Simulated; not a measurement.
An unnamed-code run: GeS with a change (one layer a cell, next layer shifted by [1/2, 0], start Cmc2_1); unnamed-code PBE-D3(BJ), no spin-orbit coupling.

Input:

Unnamed-code input:
```yaml
crystal:
  lattice:
    - [1.8554020147, -5.3837318953, 0]
    - [1.8554020147, 5.3837318953, 0]
    - [0, 0, 4.2892421422]
  atoms:
    - { symbol: Ge, position: [0.8727663591, 0.1272336409, 0.8682045327] }
    - { symbol: S, position: [0.3485516578, 0.6514483422, 0.4918770303] }
    - { symbol: S, position: [0.6514483422, 0.3485516578, 0.9918770303] }
    - { symbol: Ge, position: [0.1272336409, 0.8727663591, 0.3682045327] }
basis: { ecutwfc: 420, ecutrho_ratio: 4, xc_grid: 2, fft_grid_basis: typed }
kpoints: { mp_grid: { grid: [9, 9, 8] } }
hamiltonian:
  xc: pbe
  dispersion: d3bj
  pseudopotentials: { kind: paw }
scf: { occupations: { method: fermi_dirac, width: 0.05 }, convergence: { dr2_threshold: 0.0000000004 } }
output: { forces: true, stress: true }
checkpoint: { write: state.ck, write_every: 1000 }
```

Output:

```
WARN dft: RAYON_NUM_THREADS=1 ignored (pool sized by the plan → 1); use --threads N
Pseudopotentials: kind: paw
Pseudopotential: Ge, paw, valence charge 14
Pseudopotential: S, paw, valence charge 6
Functional definition: PBE
Crystal: 4 atoms, lattice volume = 85.690 Å³
Basis set: ecut = 420 eV, 1661 PW (Γ), exchange–correlation on 80×80×60 points (8 copies of the dense FFT grid, shifted against one another)
Bands: 24, of which v1, the nominal top of the filled ones, is band 20 counted from 1 (19 counted from 0)
Symmetry: 4 space group operations
Space group: Cmc21 (ITA 36), of the structure as read, at distance tolerance 4.4e-5 Å
k-points: 125 of 648 (time reversal used)
Initial density: superposition of atomic densities (neutral atoms: chi_scale 0, normalization atom), corrected by the library's trained network
Initial wavefunctions: pseudopotential atomic-orbital guess
Eigensolver: davidson
Functional: x = pbe(κ = 0.804, μ = 0.2195149727645171), c = pbe(β = 0.06672455060314922)
SCF iter   1: F=—  HF=-10396.432900 eV  |F-HF|=—  |Δ(HF+E_count)|=         —  Δρ=1.67e-3  dr2=2.88e-3  ethr=1.77e-3  ⟨swp⟩=6.0  Hψ=13509  notcnv=0
all-band conjugate gradients solve this SCF's bands
preconditioner: auto → Resta (q_TF=auto, 2.403 Å⁻¹)
SCF iter   2: F=—  HF=-10396.431508 eV  |F-HF|=—  |Δ(HF+E_count)|=   1.39e-3  Δρ=8.18e-4  dr2=4.63e-4  ethr=7.20e-6  ⟨swp⟩=2.2  Hψ=5130  notcnv=0
SCF iter   3: F=—  HF=-10396.431690 eV  |F-HF|=—  |Δ(HF+E_count)|=   1.81e-4  Δρ=2.14e-4  dr2=3.21e-5  ethr=1.16e-6  ⟨swp⟩=3.0  Hψ=5464  notcnv=0
SCF iter   4: F=—  HF=-10396.431768 eV  |F-HF|=—  |Δ(HF+E_count)|=   7.89e-5  Δρ=7.03e-5  dr2=3.63e-6  ethr=8.03e-8  ⟨swp⟩=2.0  Hψ=5500  notcnv=0
SCF iter   5: F=—  HF=-10396.431771 eV  |F-HF|=—  |Δ(HF+E_count)|=   3.01e-6  Δρ=1.91e-5  dr2=3.03e-7  ethr=9.07e-9  ⟨swp⟩=2.0  Hψ=5500  notcnv=0
SCF iter   6: F=—  HF=-10396.431772 eV  |F-HF|=—  |Δ(HF+E_count)|=   2.28e-7  Δρ=6.63e-6  dr2=3.67e-8  ethr=7.56e-10  ⟨swp⟩=2.8  Hψ=5152  notcnv=0
SCF iter   7: F=—  HF=-10396.431772 eV  |F-HF|=—  |Δ(HF+E_count)|=   3.40e-8  Δρ=1.22e-6  dr2=1.06e-9  ethr=9.16e-11  ⟨swp⟩=3.0  Hψ=5500  notcnv=0
SCF iter   8: F=-10396.431772 eV  HF=-10396.431772 eV  |F-HF|=2.18e-11  |Δ(HF+E_count)|=   1.44e-9  Δρ=2.95e-7  dr2=7.43e-11  ethr=1.00e-12  ⟨swp⟩=4.1  Hψ=9761  notcnv=0
WARN: dispersion: an atom stands within reach of a switch of its C6 between two reference coordination numbers of its element …
SCF 1 converged in 8 iterations: F = -10396.431772 eV  dr2 = 7.43e-11
SCF converged after 8 iterations
Free energy (F): -10396.431772 eV
Harris-Foulkes:  -10396.431772 eV  (|F-HF|=2.18e-11)
Internal energy: -10396.431772 eV  (E = F + TS)
E sigma→0 (E₀):  -10396.431772 eV
Entropy (-TS):   -0.000000 eV (-0.000 meV/atom)
Fermi energy:    7.557342 eV
--- Per-component energies (eV) ---
  E_band       = -319.294058
  E_kinetic    = 431.047599
  E_local      = -5214.640523  (includes V_loc(G=0)·N_el)
  E_nonlocal   = 885.627316
  E_hartree    = 2249.132389
  E_xc         = -344.199936
  E_vxc        = -302.059531  (∫ρ·V_xc dr)
  E_paw        = -5230.475659  (= ΣΔE_a)
  E_vpaw       = -617.534416  (= ΣTr[D̂ρ^β])
  E_aug_tail   = 0.000691  (compensation charges beyond the density's cutoff)
  E_ewald      = -3171.616219
  E_disp       = -1.307429  (pairwise vdW)
  E_smearing   = -0.000000  (= −TS)
  E_closure    = -0.000000  (closes the sum)
  Σ components = -10396.431772   (vs F -10396.431772, Δ=0.00e0)
  [band-id]    e_kinetic+e_local+e_nonlocal+2·e_hartree+e_vxc+e_vpaw+e_augmentation_tail = -319.294086   (vs E_band -319.294058, Δ=-2.77e-5)
--- Forces (eV/Å), atoms counted from 1 ---
  atom   1  Ge    -0.00000000     0.00035731    -0.00000273
  atom   2  S      0.00000000    -0.00012242     0.00000191
  atom   3  S      0.00000000     0.00012242     0.00000191
  atom   4  Ge     0.00000000    -0.00035731    -0.00000273
  max |Σ_I F_I| component: 1.62e-6 eV/Å
--- Stress (GPa, compression-positive) ---
       -0.001977       0.000000       0.000000
        0.000000      -0.001489       0.000000
        0.000000       0.000000      -0.000520
  P = ⅓ Tr σ = -0.0013 GPa (-0.013 kbar)
  The stress holds the Pulay correction. Without it, at fixed plane waves, as pw.x and ABINIT print it: P = -0.0201 GPa
  The stress includes an estimate of the error left by incomplete SCF convergence (largest component 0.0001 GPa).
--- Band table ---
  band table: none
```

Whether these cells are dynamically stable was not tested. The cell was made from GeS in the GeS type structure (space group Pnma, No. 62; layered, stacked along the Cartesian x axis) by this change: the layers are restacked (one layer a cell, next layer shifted by [1/2, 0], start Cmc2_1; a/√3 is a third of the long diagonal of a hexagonal layer's cell, and shifts in brackets are in units of the in-plane vectors) and relaxed. The program warned that a D3 coordination switch lies within reach, so dispersion energies are less smooth here.
